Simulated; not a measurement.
Take MgS in the rock salt structure (space group Fm-3m, No. 225; a = 5.230 Å) as the base. Axes: x, y, z lie along the cube axes.

All numbers come from PBE (PAW; 420 eV plane waves; no spin-orbit coupling).

For the base:

The valence-band top at Γ is 0.00, 0.00, 0.00 eV and the pressure is 0.00 GPa. The volume per atom comes out as 17.88 Å³.

Modification: compressive biaxial strain of 1.00 % in the plane normal to [001], as in epitaxy on a mismatched substrate; the out-of-plane cell vector and the atoms relax.

Question: Estimate the effect on the valence-band top at Γ, pressure and volume per atom.

Answer: The valence-band top at Γ (three highest levels, from the VBM) goes from 0.00, 0.00, 0.00 eV to 0.00, -0.07, -0.07 eV; the pressure (mean of the normal stresses, compression positive) goes from zero to 1.11 GPa; the volume per atom falls by 0.25 Å³ (17.88 Å³ → 17.63 Å³).

The levels and masses belong to the bands next to the band gap. Whether these cells are dynamically stable was not tested.
